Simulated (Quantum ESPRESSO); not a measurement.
**Short convergence ladders for Os (P-3m1, 2 atoms in the cell)**

```xyz
2
Lattice="1.3582 -2.3524 0.0000 1.3582 2.3524 0.0000 0.0000 0.0000 4.2984" Properties=species:S:1:pos:R:3 pbc="T T T"
Os     1.3582     0.7841     1.1246
Os     1.3582    -0.7841     3.2238
```

Base method: PBE, GBRV 1.5 ultrasoft (PBE) pseudopotentials (plane waves; Quantum ESPRESSO 7.5).

Base settings: ecutwfc = 40 Ry; ecutrho = 320 Ry; occupations = smearing; smearing = fermi-dirac; degauss = 0.0073499 Ry; potentials = {Os: os_pbe_v1.2.uspp.F.UPF}; K_POINTS = automatic 10 10 6 0 0 0; conv_thr = 1e-10 Ry.

The count of work is k-points × plane waves × bands × iterations; it is no time. Core times come from one kind of shared machine, to one figure; runs under 30 s give none.

**Shifted k-point meshes**

Only quantities that move along the ladder and can be compared are tabulated.

| K_POINTS | free energy less the last step's (meV/atom) | pressure (GPa) | largest difference of a force vector from the last step's (eV/Å) | count of work / last | core time / last (rough) |
|---|---|---|---|---|---|
| automatic 2 2 2 1 1 1 | 13.75 | 20.50 | 0.972 | 0.0048 | – |
| automatic 4 4 2 1 1 1 | 93.69 | 19.67 | 0.158 | 0.016 | – |
| automatic 5 5 3 1 1 1 | -21.52 | 17.16 | 0.105 | 0.039 | – |
| automatic 7 7 4 1 1 1 | -9.12 | 17.05 | 0.072 | 0.090 | 0.2 |
| automatic 9 9 5 1 1 1 | 13.92 | 17.76 | 0.043 | 0.19 | 0.4 |
| automatic 16 16 9 1 1 1 | 0.00 | 17.37 | 0.000 | 1.0 | 1 |

Coarsest K_POINTS that holds the forces within 0.02 eV/Å: not settled: the last two steps still differ by 0.043 eV/Å, over half the tolerance, so the ladder does not show it.

Coarsest K_POINTS that holds the pressure within 1 GPa of the last step, with all finer ones: automatic 5 5 3 1 1 1, at 0.039 of the last step's count of work; the step before is off by 2.3 GPa.

Coarsest K_POINTS that holds the free energy within 5 meV/atom: not settled: the last two steps still differ by 14 meV/atom, over half the tolerance, so the ladder does not show it.

**The k-point mesh at a smearing width of 0.3 eV**

In this ladder: degauss = 0.02205 Ry.

Only quantities that move along the ladder and can be compared are tabulated.

| K_POINTS | free energy less the last step's (meV/atom) | pressure (GPa) | largest difference of a force vector from the last step's (eV/Å) | count of work / last | core time / last (rough) |
|---|---|---|---|---|---|
| automatic 5 5 3 0 0 0 | 27.01 | 19.64 | 0.028 | 0.021 | – |
| automatic 7 7 4 0 0 0 | 11.04 | 19.41 | 0.052 | 0.050 | – |
| automatic 10 10 6 0 0 0 | 2.83 | 19.01 | 0.018 | 0.13 | 0.2 |
| automatic 15 15 9 0 0 0 | -0.11 | 18.83 | 0.001 | 0.37 | 0.6 |
| automatic 22 22 12 0 0 0 | 0.00 | 18.84 | 0.000 | 1.0 | 1 |

Coarsest K_POINTS that holds the forces within 0.02 eV/Å of the last step, with all finer ones: automatic 10 10 6 0 0 0, at 0.13 of the last step's count of work and about 0.2 of the last step's time; the step before is off by 0.052 eV/Å.

Coarsest K_POINTS that holds the free energy within 2 meV/atom of the last step, with all finer ones: automatic 15 15 9 0 0 0, at 0.37 of the last step's count of work; the step before is off by 2.8 meV/atom.

Coarsest K_POINTS that holds the pressure within 0.2 GPa of the last step, with all finer ones: automatic 10 10 6 0 0 0, at 0.13 of the last step's count of work and about 0.2 of the last step's time; the step before is off by 0.57 GPa.

**The SCF threshold**

The mesh stays at the base's, so the ladder's end is converged at best in this setting alone.

Only quantities that move along the ladder and can be compared are tabulated.

| conv_thr | largest difference of a force vector from the last step's (eV/Å) | count of work / last |
|---|---|---|
| 0.0073 Ry | 0.097 | 0.25 |
| 7.3e-05 Ry | 0.304 | 0.33 |
| 7.3e-07 Ry | 0.001 | 0.58 |
| 7.3e-09 Ry | 0.001 | 0.67 |
| 1e-10 Ry | 0.000 | 0.83 |
| 7.3e-14 Ry | 0.000 | 1.0 |

Coarsest conv_thr that holds the forces within 0.02 eV/Å of the last step, with all finer ones: 7.3e-07 Ry; the step before is off by 0.30 eV/Å.

On the base run: the starting cell has typed, rounded lattice constants, without a prior relaxation at this level. Its lattice was rescaled by up to half a per cent. One atom was moved a little off its site on purpose. Spin polarisation is off. In the base run, with a pressure of about 18 GPa the cell is away from its equilibrium volume at this level.
